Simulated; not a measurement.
H on the 1x1 (110) surface of rutile TiO2 (cut with top plane O), one in a 2x1 cell: adsorption energies (eV for each) against ½ H2(g) (plane waves, PAW). Structures relaxed with PBE; the other functionals are single points on them, with slab and gas at the same level. No dispersion, zero-point or thermal terms. Rows are starts at which the adsorbate stayed; left out, since it moved away, changed or didn't bind there, or the run didn't converge: over Ti at depth 1.1 Å.

Host crystal: rutile TiO2, with a band gap (PBE, scalar-relativistic without spin-orbit coupling).

Set-up: 49 atoms, 12.7 Å thick at the start under the adsorbate; mesh 4x3x1; 0.01 eV smearing; dipole correction on; 24 atoms held, the rest relaxed; each run with such symmetry as its start has; spin-polarised, no spin-orbit, no U, no dispersion correction.

```
site                    PBE  RPBE  r2SCAN
---------------------  ----  ----  ------
top O                  0.20  0.41    0.17
over O at depth 1.2 Å  0.47  0.62    0.47
```

RPBE moves the energies by 0.18 eV on average against PBE and puts 'top O' lowest, as PBE does. r2SCAN moves the energies by -0.02 eV on average against PBE and puts 'top O' lowest, as PBE does.

The program is a code for electronic structure.
